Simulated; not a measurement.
MoSe2: carrier doping

The parent structure is MoSe₂ (space group P6_3/mmc, No. 194; a = 3.277 Å, c = 12.732 Å; layered, stacked along the Cartesian z axis).

Carriers are added at fixed cell with a uniform background; the Fermi–Dirac width is that of 300 K.

Levels (PAW): PBE-D3(BJ) (420 eV, no spin-orbit coupling); r2SCAN+rVV10 (500 eV, without spin-orbit coupling).

The base cell above is that of PBE-D3(BJ); each level relaxes its own structures.

Notes on the quantities. Fermi level from band edge: Fermi level relative to the doped band's edge (positive inside the band; to 0.05 eV).

```tsv
case	Fermi level from band edge, PBE-D3(BJ)	Fermi level from band edge, r2SCAN+rVV10
electrons 2.0×10^21 cm⁻³	+0.30 eV	+0.25 eV
electrons 3.0×10^21 cm⁻³	+0.40 eV	+0.30 eV
electrons 5.0×10^21 cm⁻³	+0.50 eV	+0.40 eV
holes 2.0×10^21 cm⁻³	+0.40 eV	+0.45 eV
holes 3.0×10^21 cm⁻³	+0.50 eV	+0.55 eV
holes 5.0×10^21 cm⁻³	+0.60 eV	+0.65 eV
```

The two levels differ by at most about 0.10 eV. At both, the Fermi level moves deeper into the band as the carrier density grows. At equal density, the Fermi level lies deeper in the band for holes than for electrons at both levels. Across densities the order can depend on the level: the value for electrons at 5.0×10^21 cm⁻³ is above that for holes at 2.0×10^21 cm⁻³ with PBE-D3(BJ), and slightly below it with r2SCAN+rVV10.

Carriers are added with a uniform compensating background; total energy and stress of such cells depend on the potential's zero and are not compared; many-body gap narrowing is missing at this level. No phonon test of stability was made.
